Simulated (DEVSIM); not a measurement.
Structure: Al/Ta2O5/p-Si capacitor, at 300 K.

| layer (left to right) | material | thickness (nm) | Na (cm⁻³) |
|---|---|---|---|
| 1 | Ta2O5 | 15.0 | - |
| 2 | Si | 4100 | 2e16 |

Metal gate on the left, work function 4.1 eV. Fixed charge at the semiconductor interface -3.3e11 cm⁻² (in units of +e); no interface traps.

This is a model device: material constants are rounded textbook-type values typed into the input, and sizes, dopings and lifetimes were drawn at random. Values at 300 K.

| parameter | Ta2O5 | Si |
|---|---|---|
| gap (eV) | 4.4 | 1.124 |
| affinity (eV) | 3.3 | 4.05 |
| permittivity | 24 | 11.7 |
| Nc (cm⁻³) | - | 2.86e19 |
| Nv (cm⁻³) | - | 3.1e19 |

Simulated with DEVSIM: 1D Poisson equation in equilibrium, Boltzmann statistics, complete ionisation; no quantum confinement or tunnelling. Metal contacts follow the ideal Schottky-Mott rule: no Fermi-level pinning, no interface dipoles.

The substrate doping was swept, all else fixed.

| substrate doping (cm^-3) | flat-band voltage (V) | minimum of the low-frequency capacitance (μF/cm²) | threshold voltage (band bending 2φF) (V) |
|---|---|---|---|
| 1e15 | -0.77 | 0.0138 | -0.17 |
| 2e15 | -0.79 | 0.0190 | -0.15 |
| 4e15 | -0.81 | 0.0251 | -0.12 |
| 1e16 | -0.83 | 0.0375 | -0.08 |
| 2e16 | -0.85 | 0.0518 | -0.05 |
| 4e16 | -0.86 | 0.0694 | -0.01 |

From the first row to the last the flat-band voltage goes from -0.77 to -0.86. From the first row to the last the minimum of the low-frequency capacitance goes from 0.0138 to 0.0694.
